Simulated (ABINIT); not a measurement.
**Short convergence ladders for KF (Fm-3m, 2 atoms in the cell)**

```
KF
1.0
    0.00000     2.68838     2.68838
    2.68838     0.00000     2.68838
    2.68838     2.68838     0.00000
K F
1 1
Cartesian
  0.00000   0.00000   0.00000
  2.68838   2.68838   2.68838
```

Base method: PBE, PAW (JTH v2.0 PBE PAW) (plane waves; ABINIT).

Base settings: pseudos = [K.GGA_PBE-JTH.xml, F.GGA_PBE-JTH.xml]; ecut = 24 Ha; pawecutdg = 48 Ha; pawxcdev = 0; occopt = 3; tsmear = 0.00183747 Ha; ngkpt = 6 6 6; nshiftk = 1; shiftk = 0 0 0; potentials = JTH v2.0 PBE PAW.

The count of work is k-points × plane waves × bands × iterations; it is no time. Core times come from one kind of shared machine, to one figure; runs under 30 s give none.

**The force threshold of a relaxation**

On KF (I4mm, 2 atoms in the cell): one atom moved by 0.15 angstrom.

In this ladder: ionmov = 22; ntime = 40.

The mesh stays at the base's, so the ladder's end is converged at best in this setting alone.

Only quantities that move along the ladder and can be compared are tabulated.

| tolmxf | free energy less the last step's (meV/atom) | largest force left (eV/Å) | relaxation steps | core time / last (rough) |
|---|---|---|---|---|
| 0.00389 Ha/bohr | 3.41 | 0.1483 | 4 | 0.6 |
| 0.00194 Ha/bohr | 0.01 | 0.0090 | 6 | 0.9 |
| 0.000972 Ha/bohr | 0.01 | 0.0090 | 6 | 0.9 |
| 0.000583 Ha/bohr | 0.01 | 0.0090 | 6 | 0.9 |
| 0.000389 Ha/bohr | 0.01 | 0.0090 | 6 | 0.9 |
| 0.000194 Ha/bohr | 0.01 | 0.0090 | 6 | 0.9 |
| 9.72e-05 Ha/bohr | 0.00 | 0.0000 | 7 | 1 |
| 3.89e-05 Ha/bohr | 0.00 | 0.0000 | 7 | 1 |
| 1.94e-05 Ha/bohr | 0.00 | 0.0000 | 7 | 1 |

Coarsest tolmxf that holds the largest force left within 0.02 eV/Å of the last step, with all finer ones: 0.00194 Ha/bohr; the step before is off by 0.15 eV/Å.

Coarsest tolmxf that holds the free energy within 0.5 meV/atom of the last step, with all finer ones: 0.00194 Ha/bohr; the step before is off by 3.4 meV/atom.

**The size of a vacancy's supercell**

On KF (Fm-3m, 4 atoms in the cell), and larger cells.

Steps: 2 x 1 x 1 supercell, one F atom taken out, nothing relaxed; 2 x 2 x 1 supercell, one F atom taken out, nothing relaxed; and so on, with the mesh thinned in proportion. All cells are neutral and run without spin polarization, though the vacancy leaves one unpaired electron (an F centre), so the energies are not those of its spin-polarized ground state.

Only quantities that move along the ladder and can be compared are tabulated.

| atoms | energy of the cell with the vacancy less the whole one (holds the removed atom on the program's zero: only its change counts) (eV) | count of work / last | core time / last (rough) |
|---|---|---|---|
| 4 | 667.494 | 0.30 | 0.2 |
| 8 | 667.655 | 1.0 | 0.6 |
| 16 | 667.913 | 1.0 | 1 |

Smallest size that holds the energy of the cell with the vacancy less the whole one (holds the removed atom on the program's zero: only its change counts) within 0.1 eV: not settled: the last two steps still differ by 0.26 eV, over half the tolerance, so the ladder does not show it.

On the base run: the starting cell has typed, rounded lattice constants, without a prior relaxation at this level. Its lattice was rescaled by up to half a per cent.
